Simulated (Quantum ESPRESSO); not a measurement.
Troubleshooting Quantum ESPRESSO: a failed run on ZnGa2O4 (Fd-3m, 14 atoms in the cell). The aim is a self-consistent single point with DFT, PBE, plane waves, PseudoDojo standard norm-conserving (PBE) pseudopotentials.

Cell that was meant: a = 5.7918 Å, b = 5.7918 Å, c = 5.7918 Å, α = 60.00°, β = 60.00°, γ = 60.00°.

Part of the input:

```fortran
ATOMIC_SPECIES
Zn    65.3800  Zn.upf
Ga    69.7230  Ga.upf
O     15.9990  O
ATOMIC_POSITIONS angstrom
Zn    0.00000000    0.00000000    0.00000000
Zn    2.04772200    2.04772200    2.04772200
```

Log, with long lists cut:

```
 %%%%%%%%%%%%%%%%%%%%%%%%%%%%%%%%%%%%%%%%%%%%%%%%%%%%%%%%%%%%%%%%%%%%%%%%%%%%%%
     Error in routine readpp (1):
     file ./O not found
 %%%%%%%%%%%%%%%%%%%%%%%%%%%%%%%%%%%%%%%%%%%%%%%%%%%%%%%%%%%%%%%%%%%%%%%%%%%%%%

     stopping ...
```

### Question
Read the log: what does the program object to, and what is the fix?

### Answer
The fault is a potential or basis that cannot be found. The input names a file or set that is not where the program looks, or that does not exist under that name. To fix it, correct the name or place the file. The program stopped before any SCF iteration.

An input that runs soundly differs in these lines (not the only fix; some lines may just follow from the change or write a value another way):
```diff
-O     15.9990  O
+O     15.9990  O.upf
```

With that input, the run converged in 13 iterations: free energy E − TS -23306.9473 eV; top of the valence band (on the code's own zero) 10.57 eV; gap on the k-point mesh 3.07 eV; pressure 19.91 GPa; largest force (vector length) 0.688 eV/Å (DFT, PBE, plane waves, PseudoDojo standard norm-conserving (PBE) pseudopotentials).

On the sound input: the starting cell has typed, rounded lattice constants, without a prior relaxation at this level. Its lattice was rescaled by a random factor within 2.5 % of one. With a pressure of about 20 GPa the cell is away from its equilibrium volume at this level.
